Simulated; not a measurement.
# Cr on the Al site (spinel MgAl2O4 host)

These are PBE, PAW (plane waves to 420 eV) values and carry that method's errors. The supercell holds 56 host sites (1×1×1 repeats of the unit cell), with a 2×2×2 Γ-centred k-point sampling for the final energies. Site at the start: the Al site. Charged cells carry a point-charge image correction with potential alignment at far atoms. Dielectric constants: PBE linear response of the host. A cell of this size leaves errors of a few tenths of an eV.  Spin–orbit coupling is left out, and no Hubbard U is applied to the open shells. Each state is the lowest found from its start.

```json
[
 {"charge": "+1", "moment (μB)": "2.0", "point group": "D3d", "largest move off a lattice site (Å)": "0.04", "image correction with alignment (eV)": "0.46", "above the lowest spin state (eV)": "0.00"},
 {"charge": "+1†", "moment (μB)": "not spin-polarised", "point group": "–", "largest move off a lattice site (Å)": "0.04", "image correction with alignment (eV)": "0.45", "above the lowest spin state (eV)": "1.09"},
 {"charge": "0", "moment (μB)": "3.0", "point group": "D3d", "largest move off a lattice site (Å)": "0.07", "image correction with alignment (eV)": "0.00", "above the lowest spin state (eV)": "0.00"},
 {"charge": "0", "moment (μB)": "3.0", "point group": "D3d", "largest move off a lattice site (Å)": "0.07", "image correction with alignment (eV)": "0.00", "above the lowest spin state (eV)": "0.00"},
 {"charge": "−1†", "moment (μB)": "4.0", "point group": "–", "largest move off a lattice site (Å)": "0.34", "image correction with alignment (eV)": "0.06", "above the lowest spin state (eV)": "0.00"},
 {"charge": "−1†", "moment (μB)": "not spin-polarised", "point group": "–", "largest move off a lattice site (Å)": "0.15", "image correction with alignment (eV)": "0.08", "above the lowest spin state (eV)": "1.41"}
]
```

† Not settled in this cell, so no level is given: charge −1: level within 0.1 eV of a band edge or past it.

Point groups are those of the whole cell at tolerances of 0.03 and 0.1 Å ("near" where only the looser one holds); none is given for unsettled states.

Starting moments that weren't kept: charge 0 began with 1 μB and ended with 3.0.

Transition levels above the valence-band maximum: ε(+1/0) = 1.21 eV. On the lower envelope of the bound states, inside the gap: (+1/0) at 1.21 eV.

Flagged in the runs: a doubtful potential alignment, a host whose relaxation on this sampling wasn't shown to rest.

All states together cost around 90 core-minutes (rough).
